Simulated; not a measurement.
Consider the following.

```xyz
1
Lattice="0.0000 1.9160 1.9352 1.9160 0.0000 1.9352 1.9160 1.9160 0.0000" Properties=species:S:1:pos:R:3 pbc="T T T"
Rh     0.0000     0.0000     0.0000
```

No spin polarisation.

Computed with PBE/PAW, no SOC. Γ-centred 29×29×29 mesh, Fermi–Dirac width 0.1 eV.

Q: Predict the pressure, space group and band gap.

A: The pressure (mean of the normal stresses, compression positive) comes out as -2.5 GPa and the space group comes out as I4/mmm (No. 139). The band gap is zero.

The cells carry an imposed strain or load. Whether these cells are dynamically stable was not tested. All final runs are without spin polarisation. The cell was made from Rh in the fcc (Cu type) structure (space group Fm-3m, No. 225) by this change: uniaxial strain ε_zz = +1.00 %.
